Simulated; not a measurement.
zinc blende GaN, (001) cell, strained to GaN -3.0% (GaN held in this type, which need not be the stable form; held in plane at the lattice of GaN strained by -3 %): strain -3.00 and -3.00 % in plane, +2.99 % along the normal after relaxing.

```xyz
4
Lattice="3.1198 0.0000 0.0000 0.0000 3.1198 0.0000 0.0000 0.0000 4.6844" Properties=species:S:1:pos:R:3 pbc="T T T"
Ga     0.0000     0.0000     0.0000
N      1.5599     0.0000     1.1711
Ga     1.5599     1.5599     2.3422
N      0.0000     1.5599     3.5133
```

Values marked by level come from PBE (plane waves to 420 eV, PAW); r2SCAN (plane waves to 500 eV, PAW); PBE with spin-orbit coupling (plane waves to 420 eV, PAW); HSE06 (plane waves to 420 eV, PAW); HSE06 with spin-orbit coupling (plane waves to 420 eV, PAW). Geometries and values that name no level are of the first. Values not marked SOC have no spin–orbit coupling; PBE gaps are too small against experiment. Its k-point mesh 10×10×7, Fermi–Dirac width 0.01 eV. HSE06 ran on meshes of its own (6×6×4, 5×5×4); its edges and gaps are taken over the mesh and over extra points off it, mostly where PBE has its edges.

All levels ran on one geometry.

```csv
level,mesh,gap (eV),valence edge over the mean potential (eV),conduction edge (eV)
PBE,10×10×7,1.63,4.52,6.14
r2SCAN,10×10×7,2.04,4.24,6.28
HSE06,6×6×4,___,___,___
PBE+SOC,10×10×7,1.62,4.52,6.14
HSE06+SOC,5×5×4,___,___,___
```

**Question.** What belongs in the gaps?

**Answer.** 
- HSE06, gap (eV): 2.87
- HSE06, valence edge over the mean potential (eV): 3.68
- HSE06, conduction edge (eV): 6.55
- HSE06+SOC, gap (eV): 2.87
- HSE06+SOC, valence edge over the mean potential (eV): 3.69
- HSE06+SOC, conduction edge (eV): 6.56
